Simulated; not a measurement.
A computed series for Mg2Ge: response to strain

Consider Mg₂Ge in the anti-fluorite structure (space group Fm-3m, No. 225; a = 6.286 Å).

Strains are applied to the cell and any free atomic positions relax.

Method: Kohn–Sham DFT with the LDA functional, run with PAW and 420 eV plane waves, scalar-relativistic without spin-orbit coupling.

Notes on the quantities. energy relative to the base: free energy F.

```tsv
change	smallest direct gap	band gap	volume per atom	energy relative to the base	electron mass
base	1.16 eV	0.10 eV	20.70 Å³	0 meV/atom	0.55 mₑ along k, 0.18 mₑ across (at X)
isotropic strain −3.00 %	–	zero	18.90 Å³	?	–
isotropic strain −2.00 %	–	zero	19.49 Å³	+14 meV/atom	–
isotropic strain −1.00 %	1.34 eV	0.07 eV	20.09 Å³	+3.4 meV/atom	0.55 mₑ along k, 0.18 mₑ across (at X)
isotropic strain −0.50 %	1.25 eV	0.09 eV	20.39 Å³	+0.8 meV/atom	0.55 mₑ along k, 0.18 mₑ across (at X)
isotropic strain +1.00 %	0.99 eV	0.13 eV	21.33 Å³	+3.2 meV/atom	0.55 mₑ along k, 0.19 mₑ across (at X)
isotropic strain +1.50 %	0.90 eV	0.14 eV	21.65 Å³	+7.0 meV/atom	0.55 mₑ along k, 0.19 mₑ across (at X)
isotropic strain +2.00 %	0.82 eV	0.16 eV	21.97 Å³	+12 meV/atom	0.55 mₑ along k, 0.19 mₑ across (at X)
isotropic strain +2.50 %	0.74 eV	0.17 eV	22.30 Å³	+19 meV/atom	0.55 mₑ along k, 0.19 mₑ across (at X)
isotropic strain +3.00 %	0.66 eV	0.18 eV	22.62 Å³	+27 meV/atom	0.55 mₑ along k, 0.19 mₑ across (at X)
```

Problem. What belongs in the blanks?

Solution. 
- isotropic strain −3.00 %, energy relative to the base: +32 meV/atom

Effective masses come from finite differences of ±0.01 Å⁻¹. Along k means along the line from Γ to the band edge. Whether these cells are dynamically stable was not tested. All final runs are without spin polarisation. Gaps under 0.05 eV, about the width of the smearing, are given as zero. The zero or small gap of Mg2Ge can change with the level of theory.
